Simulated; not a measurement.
Start from Tl2HgSiSe4 (space group I-42m, No. 121; a = 7.920 Å, c = 6.680 Å; a cell from a computed database, its experimental status unchecked). Axes: x, y, z lie along a, b, c of the conventional cell.

Computed with PBEsol/PAW, no spin-orbit coupling.

Before the change:

- Pressure = 0.00 GPa

Perturbation: a pure shear with ε_xz = ε_zx = 0.0235, atoms relaxed at fixed cell.

Question: Estimate the effect on the pressure.

Answer: The pressure (mean of the normal stresses, compression positive) goes from zero to 0.08 GPa.

Question: How does this affect the valley order?

Answer: The valley order (the lowest conduction-band minima on the path, energy above the VBM, named in the base's zone) is M (1/2, 1/2, 1/2) 0.64 eV; X (1/2, 1/2, 0) 1.20 eV; N (1/2, 0, 1/2) 1.27 eV; N (1/2, 0, 0) 1.27 eV.

Spin-orbit coupling, missing from the scalar runs, can matter with Hg and Tl. The levels and masses belong to the bands next to the band gap. The cells carry an imposed strain or load. Whether these cells are dynamically stable was not tested.
